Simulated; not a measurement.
The parent structure is HfO$_{2}$ in the CdI2 type structure (space group P-3m1, No. 164; a = 3.240 Å, c = 4.661 Å; a hypothetical phase, not in the database extracts checked; layered, stacked along the Cartesian z axis). Axes: x lies along a and z along c of the hexagonal cell.

(Cell as relaxed with PBE-D3(BJ).)

Levels (PAW): PBE-D3(BJ) (420 eV, no spin-orbit coupling); r2SCAN+rVV10 (500 eV, no spin-orbit coupling).

Each level relaxes its own structure.

| base | PBE-D3(BJ) | r2SCAN+rVV10 |
|---|---|---|
| volume per atom | 14.12 Å³ | 13.69 Å³ |
| lattice parameter a | 3.240 Å | 3.227 Å |
| band gap | 4.48 eV | 4.92 eV |

Modification: biaxial strain +0.70 %, plane normal [001], relaxed out of plane (Cartesian); in-plane vectors clamped, the third vector and the atoms free.

```json
[
 {"quantity": "shift of the gap caused by the change", "PBE-D3(BJ)": "-0.08 eV", "r2SCAN+rVV10": "-0.13 eV"},
 {"quantity": "gap character", "PBE-D3(BJ)": "indirect, K–Γ (65 % along) → K", "r2SCAN+rVV10": "indirect, K–Γ (71 % along) → K"},
 {"quantity": "out-of-plane strain", "PBE-D3(BJ)": "-0.30 %", "r2SCAN+rVV10": "-0.38 %"}
]
```

PBE-D3(BJ)'s shift of the gap caused by the change lies 0.057 eV above r2SCAN+rVV10's; PBE-D3(BJ)'s out-of-plane strain lies 0.085 % above r2SCAN+rVV10's; the two agree on the gap character. Neither level is exact; r2SCAN+rVV10 is the comparison here, not a measurement.

Spin-orbit coupling, missing from the scalar runs, can matter with Hf. Stability against distortions was not tested.
